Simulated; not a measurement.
Take BN in the h-BN type structure (space group P6_3/mmc, No. 194; a = 2.500 Å, c = 6.412 Å; layered, stacked along the Cartesian z axis) as the base.

One thing is altered: cell and atoms relaxed at a pressure of 1.8 GPa.

Levels (PAW): PBEsol-D3(BJ) (420 eV, scalar-relativistic without spin-orbit coupling); r2SCAN (500 eV, without spin-orbit coupling); HSE06 (420 eV, without spin-orbit coupling); PBEsol+SOC (420 eV, spin-orbit coupling included).

One geometry, relaxed with PBEsol-D3(BJ), under each level:

| level | band gap | lowest conduction level above the VBM at special points |
|---|---|---|
| PBEsol-D3(BJ) | 4.00 eV | M 4.00 eV; H 4.48 eV; L 4.55 eV; K 4.93 eV |
| r2SCAN | 4.69 eV | M 4.69 eV; H 5.20 eV; L 5.23 eV; K 5.65 eV |
| HSE06 | … | … |
| PBEsol+SOC | 4.00 eV | M 4.00 eV; H 4.48 eV; L 4.55 eV; K 4.93 eV |

**Question.** Give the withheld HSE06 results. Under HSE06 the special points computed are Γ, M, L and H, not K.

**Answer.** 
- HSE06, band gap: 5.43 eV
- HSE06, lowest conduction level above the VBM at special points: M 5.43 eV; H 5.96 eV; L 5.99 eV; Γ 6.97 eV

Single points use the geometry relaxed with PBEsol-D3(BJ). Their cutoffs differ, which shifts pressures a little. HSE06 gaps are upper bounds (no full band path). The spin-orbit shifts are approximate. Load acts through the strain it causes; cell and atoms are relaxed under it. Stability against distortions was not tested. No dispersion term is included in some or all runs, though the crystal is layered or molecular.
